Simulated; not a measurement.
Ge on the Al site (Ge_Al) in corundum: one set of geometries, relaxed with PBE, evaluated (PAW, plane waves to 420 eV, 500 eV under r2SCAN) with PBE, r2SCAN.

Details: 120-site cell; 2×2×2 Γ-centred k-points; start: the Al site; charged states image-corrected; finite-size errors of tenths of an eV; flagged in the runs: a host whose relaxation on this sampling wasn't shown to rest, a strain field that reaches the edge of the cell.

```json
[
 {"quantity": "host gap (eV)", "PBE": "5.85", "r2SCAN": "6.73"},
 {"quantity": "ε(+1/0) above the VBM (eV), not thermodynamic with PBE or r2SCAN", "PBE": "4.26", "r2SCAN": "4.85"},
 {"quantity": "ε(0/−1) above the VBM (eV), not thermodynamic with PBE or r2SCAN", "PBE": "3.88", "r2SCAN": "4.35"},
 {"quantity": "neutral formation energy against fcc Al, germanium (eV)", "PBE": "6.16", "r2SCAN": "6.67"},
 {"quantity": "largest moment on one atom at charge 0 (μB)", "PBE": "0.21", "r2SCAN": "0.22"}
]
```

PBE narrows the gap by 0.88 eV against r2SCAN, the highest level run, and puts the levels 0.53 eV lower above the valence-band maximum on average.

The program is an electronic-structure code.
